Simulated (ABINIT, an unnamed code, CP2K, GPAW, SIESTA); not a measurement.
**SrBi3 (Pm-3m, 4 atoms in the cell) computed with different codes at matched settings**

Self-consistent single point.

```xyz
4
Lattice="5.0497 0.0000 0.0000 0.0000 5.0497 0.0000 0.0000 0.0000 5.0497" Properties=species:S:1:pos:R:3 pbc="T T T"
Sr     0.0000     0.0000     0.0000
Bi     2.5248     2.5248     0.0000
Bi     0.0000     2.5248     2.5248
Bi     2.5248     0.0000     2.5248
```

Shared settings, as the unnamed code writes them: kpoints.mp_grid.grid = 5 5 5; scf.occupations.method = gaussian; scf.occupations.width = 0.0073 Ry. Potentials and cutoffs stand in the table.

| code | model | pressure (GPa) | cutoff |
|---|---|---|---|
| unnamed code | LDA (PW92), default PAW files made with PBE | -3.15 | default |
| CP2K | LDA (Pade form), GPW, DZVP-MOLOPT-SR-GTH basis, GTH-PADE potentials (GTH_POTENTIALS) | -2.58 | grid 500 Ry |
| SIESTA | LDA PW92, numerical atomic orbitals DZP, PseudoDojo LDA standard norm-conserving potentials (rewritten from UPF to PSML) | -2.13 | grid 400 Ry |
| GPAW | LDA (Perdew-Wang 92), GPAW PAW datasets LDA (gpaw-data 1.0.1) | -3.14 | 600 eV |
| ABINIT | LDA (PW92), norm-conserving pseudopotentials (PseudoDojo nc-sr-04 LDA standard) | -3.23 | 70 Ry |

On the unnamed code's run: spin-orbit coupling is off.

The spread over the programs that give each value: pressure within 1.10 GPa.

CP2K and SIESTA use small atom-centred bases, whose incompleteness enters pressures, forces and empty levels differently from a plane-wave cutoff. CP2K's potentials also leave fewer electrons in the valence (25 per cell, against 55 in the other codes), since its Bi potential keeps the 5d shell in the core, so its offset in pressure can't be put down to the basis alone. The unnamed code's pressure is given at a fixed set of plane waves, as the other plane-wave codes print theirs. In the pressure, SIESTA lies more than 1 GPa from the median of the plane-wave programs.

The starting cell comes from a database of computed structures (which also holds hypothetical and non-ambient phases and stackings), without a prior relaxation at this level. Its lattice was rescaled by a random factor within 2.5 % of one.

Left out of this page: Elk and FLEUR (not drawn, or without a comparable value).

Keys are those of the unnamed code.
